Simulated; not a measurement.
Functionals compared on a Ru slab with (0001) or (111) faces (9 atoms a cell, 9 planes), at the in-plane lattice given, in the program (plane waves, PAW). The structure was relaxed with PBE; the other rows are single points on it. Cutoff 420 eV (500 eV for r2SCAN).

End structure:

```xyz
9
Lattice="2.7000 0.0000 0.0000 1.3500 2.3383 0.0000 0.0000 0.0000 34.5000" Properties=species:S:1:pos:R:3 pbc="T T T"
Ru     0.0000     0.0000     7.9942
Ru     2.7000     1.5588    10.0705
Ru     0.0000     0.0000    12.2295
Ru     2.7000     1.5588    14.4029
Ru     0.0000     0.0000    16.5536
Ru     2.7000     1.5588    18.7043
Ru     0.0000     0.0000    20.8777
Ru     2.7000     1.5588    23.0367
Ru     0.0000     0.0000    25.1130
```

Model: 9-atom slab, 12x12x1 mesh, Fermi-Dirac 0.1 eV, dipole correction, all atoms relaxed; held to the start's symmetry, so lower structures may exist; no spin, no spin-orbit, no U.

```
functional  work function of the top face (eV)  rough cost of the single point
----------  ----------------------------------  ------------------------------
PBE                                       5.04                               –
r2SCAN                                     ___    very roughly 60 core-seconds
```

Question: Some entries are withheld; supply them.

Answer: 
- r2SCAN, work function of the top face (eV): 5.05

The program is a code for electronic structure.
